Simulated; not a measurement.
Base system: GaN in the zinc blende structure (space group F-43m, No. 216).

```yaml
crystal:
  lattice:
    - [0.00000, 2.24895, 2.24895]
    - [2.24895, 0.00000, 2.24895]
    - [2.24895, 2.24895, 0.00000]
  atoms:
    - { symbol: Ga, position: [0.00000, 0.00000, 0.00000] }
    - { symbol: N, position: [0.25000, 0.25000, 0.25000] }
```

Cartesian axes are those of the cell as printed.

Method: r2SCAN, PAW, cutoff 500 eV, no spin-orbit coupling.

Strains are applied to the cell and any free atomic positions relax.

One change was made to it. Results:

| quantity | base | after |
|---|---|---|
| valence-band top at Γ (three highest levels, from the VBM) | 0.00, 0.00, 0.00 eV | 0.00, 0.00, -0.05 eV |
| energy relative to the base (free energy F) | 0 meV/atom | +1.0 meV/atom |
| band gap | 2.17 eV | 2.09 eV |
| shortest interatomic distance | 1.948 Å | 1.954 Å |

Problem. Name the change that was made.
(A) uniaxial strain ε_zz = +1.00 %
(B) uniaxial strain ε_zz = +3.00 %
(C) uniaxial strain ε_zz = +0.50 %
(D) uniaxial strain ε_zz = +1.50 %
(E) uniaxial strain ε_zz = +2.50 %

Solution. A, uniaxial strain ε_zz = +1.00 %. For comparison, the band gap in the other runs: uniaxial strain ε_zz = +1.50 % gives 2.04 eV; uniaxial strain ε_zz = +2.50 % gives 1.96 eV; uniaxial strain ε_zz = +3.00 % gives 1.92 eV; uniaxial strain ε_zz = +0.50 % gives 2.13 eV.

No phonon test of stability was made. This is not the structure that GaN has at room temperature and ambient pressure.
